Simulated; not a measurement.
A structure of PtS2 on CaF2-ML (PtS2 octahedral (1T); with F of the lower layer towards S of the upper; CaF2-ML a predicted or substrate-bound sheet, here free; layers strained to one cell) off equilibrium:

```yaml
crystal:
  lattice:
    - [3.59184, 0.00000, 0.00000]
    - [-1.79592, 3.11062, 0.00000]
    - [0.00000, 0.00000, 25.46000]
  atoms:
    - { symbol: F, position: [0.66667, 0.33333, 0.35350] }
    - { symbol: Ca, position: [0.00000, 0.00000, 0.39081] }
    - { symbol: F, position: [0.33333, 0.66667, 0.42812] }
    - { symbol: S, position: [0.00000, 0.00000, 0.54988] }
    - { symbol: Pt, position: [0.33333, 0.66667, 0.59819] }
    - { symbol: S, position: [0.66667, 0.33333, 0.64650] }
```

The numbers are results of PBE (plane waves to 420 eV, PAW), not measurements. Spin–orbit coupling is left out. Its k-point mesh 9×9×1, Fermi–Dirac width 0.01 eV. A dipole correction is on.

Q: What forces act on the atoms (eV/Å, in the order given)?

A: 
```
atom     Fx     Fy      Fz
----  -----  -----  ------
F1    0.000  0.000  -0.087
Ca2   0.000  0.000   0.009
F3    0.000  0.000   0.069
S4    0.000  0.000   0.161
Pt5   0.000  0.000  -0.023
S6    0.000  0.000  -0.128
```
